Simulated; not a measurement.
Consider BeTe in the zinc blende structure (space group F-43m, No. 216; a = 5.657 Å). Axes: x, y, z lie along the cube axes.

Level of theory: r2SCAN, scalar-relativistic without spin-orbit coupling.

Strains are applied to the cell and any free atomic positions relax.

One change was made to it. Results:

```json
[
 {"quantity": "band gap", "base": "2.37 eV", "after": "2.35 eV"},
 {"quantity": "valence-band top at Γ (three highest levels, from the VBM)", "base": "0.00, 0.00, 0.00 eV", "after": "0.00, 0.00, -0.08 eV"},
 {"quantity": "electron mass", "base": "2.1 mₑ along k, 0.25 mₑ across (at X)", "after": "2.2 mₑ along k, 0.26 mₑ across (at X)"},
 {"quantity": "shortest interatomic distance", "base": "2.449 Å", "after": "2.462 Å"}
]
```

Q: Which of these changes matches the shifts?
A. uniaxial strain ε_zz = +1.50 %
B. uniaxial strain ε_zz = +3.00 %
C. uniaxial strain ε_zz = +2.50 %
D. uniaxial strain ε_zz = +0.50 %

A: A, uniaxial strain ε_zz = +1.50 %. For comparison, the valence-band top at Γ in the other runs: uniaxial strain ε_zz = +3.00 % gives 0.00, 0.00, -0.17 eV; uniaxial strain ε_zz = +0.50 % gives 0.00, 0.00, -0.03 eV; uniaxial strain ε_zz = +2.50 % gives 0.00, 0.00, -0.14 eV.

With Te present, leaving out spin-orbit coupling can change the band edges. Masses are band curvatures over ±0.01 Å⁻¹ around the edge. Along k means along the line from Γ to the band edge. Stability against distortions was not tested.
